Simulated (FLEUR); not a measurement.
Worked example: self-consistent single point of BAs (F-43m, 2 atoms in the cell) in FLEUR.

Computed with PBEsol, all-electron FLAPW (FLEUR), scalar-relativistic valence run with FLEUR.

```
BAs
1.0
    0.00000     2.39000     2.39000
    2.39000     0.00000     2.39000
    2.39000     2.39000     0.00000
B As
1 1
Direct
  0.00000   0.00000   0.00000
  0.25000   0.25000   0.25000
```

Reference input (self-consistent single point, DFT, PBE, all-electron FLAPW (FLEUR), scalar-relativistic valence): Kmax = 4.6 1/bohr; GmaxXC = 18.4 1/bohr; xcFunctional = pbe; jspins = 1; l_soc = F; mode = hist; fermiSmearingEnergy = 0.00183747 Htr; mesh (inpgen div1-3) = 8 8 8; inpgen gamma flag = true; Gmax = 18.4 1/bohr; numbands = 0; maxIterBroyd = 25. This run's input differs from it in these lines:

```diff
@@ -14,2 +14,3 @@
 &comp jspins=1 /
+&exco xctyp='PBEs' /
 &kpt div1=8 div2=8 div3=8 gamma=t /
@@ -26,3 +27,3 @@
       <coreElectrons ctail="T" frcor="F" kcrel="0" coretail_lmax="0"/>
-      <xcFunctional name="pbe" relativisticCorrections="F"/>
+      <xcFunctional name="PBEs" relativisticCorrections="F"/>
       <magnetism jspins="1"/>
```

Output, abridged:

```
 Iteration:     1   Distance:      14.03443067 me/bohr^3
 Iteration:     2   Distance:      12.84943693 me/bohr^3
 Iteration:     3   Distance:       5.71114011 me/bohr^3
 Iteration:     4   Distance:       2.26594864 me/bohr^3
 Iteration:     5   Distance:       1.62320850 me/bohr^3
   [... 6 lines left out ...]
 Iteration:    12   Distance:       0.00022678 me/bohr^3
 Iteration:    13   Distance:       0.00002546 me/bohr^3
 Iteration:    14   Distance:       0.00002202 me/bohr^3
 Iteration:    15   Distance:       0.00000166 me/bohr^3
 Run finished successfully
 Stop message:
   Structural relaxation: Done

[file out, last iteration]
             iter=     16
[...]
          total density-effective poten   -3.6474264734E+03
          total charge density-energy d   -8.6226983632E+01
 Updated energy parameters for spin:           1
[...]
 fermi energy and band-weighting factors:

[...]
FERMIE:
          first approx. to ef    (T=0)  :   0.316518 htr   (energy of the highest occ. eigenvalue)
          number of occ. states  (T=0)  :        261
          first approx. to seigv (T=0)  :  -9.409945 htr
          sum of weights of occ. states :   9.000000
          sum of semicore charge        :   0.000000 e
FERHIS:  Fermi-Energy by histogram:
          bandgap                     :   0.041577 htr
   [... lines left out ...]
          charge neutrality (T=0)     :   0.000000    (zero if the highest occ. eigenvalue is "entirely" occupied)
 Direct bandgap for spin            1 :   0.11921793764124100       Htr
 ---->    free energy=                     -2284.2431027964 htr
   [... lines left out ...]
      extrapolation for T->0
 ---->    total electron energy=           -2284.2431027964 htr
 ***** TOTAL FORCES ON ATOMS *****
 TOTAL FORCE FOR ATOM TYPE=  1  X=  0.000   Y=  0.000   Z=  0.000
                       FX_TOT= 0.000000 FY_TOT= 0.000000 FZ_TOT= 0.000000
 TOTAL FORCE FOR ATOM TYPE=  2  X=  2.258   Y=  2.258   Z=  2.258
                       FX_TOT= 0.000000 FY_TOT= 0.000000 FZ_TOT= 0.000000
 Structural relaxation: Done
```

The run converged in 15 iterations. FLEUR gives forces in its relaxation mode, with a further iteration, so its stop message speaks of a relaxation. Against the reference run the gap on the mesh goes from 1.228 to 1.131 eV.

The starting cell has typed, rounded lattice constants, without a prior relaxation at this level. Values depend on the basis (sphere radii, cutoffs, local orbitals), which need not be converged.

Cost on one core of a shared machine: roughly 70 s.
